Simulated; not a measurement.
**SnSe: response to strain**

Take SnSe in the rock salt structure (space group Fm-3m, No. 225; a = 6.061 Å; a model cell) as the base. Axes: x, y, z lie along the cube axes.

Strains are applied to the cell and any free atomic positions relax; under biaxial strain the out-of-plane vector relaxes too.

Calculations: PBE/PAW, spin-orbit coupling left out.

Notes on the quantities. pressure: mean of the normal stresses, compression positive; energy relative to the base: free energy F.

| change | pressure | volume per atom | energy relative to the base |
|---|---|---|---|
| base | 0.0 GPa | 27.83 Å³ | 0 meV/atom |
| biaxial strain +2.13 %, plane normal [110], relaxed out of plane | -1.2 GPa | 28.61 Å³ | +7.1 meV/atom |
| biaxial strain +1.79 %, plane normal [111], relaxed out of plane | -0.8 GPa | 28.33 Å³ | +4.0 meV/atom |
| uniaxial strain ε_xx = −1.19 % | ? | 27.50 Å³ | ? |
| uniaxial strain ε_xx = +0.76 % | -0.4 GPa | 28.04 Å³ | +0.6 meV/atom |
| tensor shear ε_xz = −0.43 % | 0.0 GPa | 27.83 Å³ | +0.1 meV/atom |
| tensor shear ε_xz = −0.91 % | 0.0 GPa | 27.83 Å³ | +0.5 meV/atom |
| tensor shear ε_yz = −1.16 % | 0.0 GPa | 27.83 Å³ | +0.9 meV/atom |

Question: What belongs in the blanks?

Answer: 
- uniaxial strain ε_xx = −1.19 %, pressure: 0.6 GPa
- uniaxial strain ε_xx = −1.19 %, energy relative to the base: +1.6 meV/atom

A biaxial case was relaxed in a doubled cell and then solved in the primitive one. A case with no gap was solved on a k-mesh chosen for an insulator, which is coarse for it. No phonon test of stability was made. The base started in P3_121 and relaxed to Fm-3m at this level. All final runs are without spin polarisation.
